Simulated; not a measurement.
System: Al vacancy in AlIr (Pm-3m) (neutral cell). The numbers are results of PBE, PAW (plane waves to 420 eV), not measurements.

54-site cell at the relaxed PBE lattice, a 2×2×2 k-point mesh shifted by half a step, smearing 0.10 eV, spin-restricted, no finite-size correction. Energies are static. Spin-orbit coupling is left out. Forms of the defect that were not tried may lie lower.

Barriers: single points on a 3×3×3 k-point mesh shifted by half a step at the bands' geometries (they differ from the bands' own by up to 0.39 eV, and are uncertain by about as much).

Relaxed starting cell (atoms counted from 1):

```
Al26Ir27
1.0
    9.04813     0.00000     0.00000
    0.00000     9.04813     0.00000
    0.00000     0.00000     9.04813
Al Ir
26 27
Direct
  0.99963   0.00028   0.32699
  0.99966   0.00030   0.67438
  0.99968   0.32660   0.00063
  0.99962   0.33243   0.33276
  0.99968   0.33245   0.66849
  0.99964   0.67405   0.00066
  0.99964   0.66818   0.33279
  0.99965   0.66820   0.66852
  0.32597   0.00033   0.00063
  0.33177   0.00030   0.33276
  0.33181   0.00032   0.66847
  0.33181   0.33247   0.00064
  0.33110   0.33180   0.33213
  0.33114   0.33183   0.66916
  0.33176   0.66819   0.00067
  0.33116   0.66882   0.33214
  0.33114   0.66884   0.66914
  0.67335   0.00029   0.00064
  0.66751   0.00034   0.33281
  0.66752   0.00032   0.66854
  0.66756   0.33243   0.00063
  0.66815   0.33182   0.33214
  0.66818   0.33181   0.66918
  0.66748   0.66815   0.00067
  0.66818   0.66882   0.33213
  0.66814   0.66880   0.66916
  0.16639   0.16709   0.16741
  0.16524   0.16592   0.50064
  0.16641   0.16709   0.83386
  0.16526   0.50033   0.16627
  0.16621   0.50032   0.50066
  0.16524   0.50033   0.83506
  0.16643   0.83356   0.16741
  0.16526   0.83471   0.50063
  0.16643   0.83355   0.83386
  0.49962   0.16592   0.16625
  0.49964   0.16688   0.50065
  0.49963   0.16593   0.83505
  0.49965   0.50031   0.16722
  0.49965   0.50031   0.50065
  0.49964   0.50032   0.83408
  0.49966   0.83473   0.16626
  0.49965   0.83375   0.50064
  0.49965   0.83471   0.83504
  0.83285   0.16711   0.16741
  0.83403   0.16593   0.50066
  0.83288   0.16709   0.83389
  0.83406   0.50032   0.16626
  0.83309   0.50032   0.50066
  0.83404   0.50033   0.83506
  0.83287   0.83355   0.16741
  0.83403   0.83473   0.50064
  0.83287   0.83354   0.83386
```

End state 1 differs by these moves (Å; atoms that move under 0.08 Å are left out):

| atom | element | Δx | Δy | Δz |
|---|---|---|---|---|
| 2 | Al | 0.10 | 0.10 | 0.07 |
| 3 | Al | 0.10 | -0.07 | -0.10 |
| 9 | Al | -0.07 | 0.10 | -0.10 |
| 14 | Al | -0.06 | -0.06 | 0.06 |
| 27 | Ir | 0.03 | 0.03 | 0.10 |
| 29 | Ir | -1.29 | -1.29 | 1.29 |
| 35 | Ir | 0.03 | -0.10 | -0.03 |
| 47 | Ir | -0.10 | 0.03 | -0.03 |

### Question
Give the forward and backward barriers to end state 1 at the level PBE, PAW.

### Answer
forward 3.14 eV, backward 0.81 eV; at the saddle point atom 29 has neighbours 3 Al at 2.53, 2 Al at 3.08, Al at 3.09; 3 Ir at 2.63, 3 Ir at 3.27 Å. The saddle point's order was not checked, and it lies on a symmetry element of the cell, where a band can be held.

End state 2 differs by these moves (Å; atoms that move under 0.08 Å are left out):

| atom | element | Δx | Δy | Δz |
|---|---|---|---|---|
| 9 | Al | -2.89 | 0.00 | 0.00 |
| 18 | Al | -0.13 | 0.00 | 0.00 |

### Question
Give the forward and backward barriers to end state 2 at the level PBE, PAW.

### Answer
forward 2.36 eV, backward 2.36 eV; at the saddle point atom 9 has neighbours 4 Ir at 2.32 Å. The saddle point's order was not checked, and it lies on a symmetry element of the cell, where a band can be held.
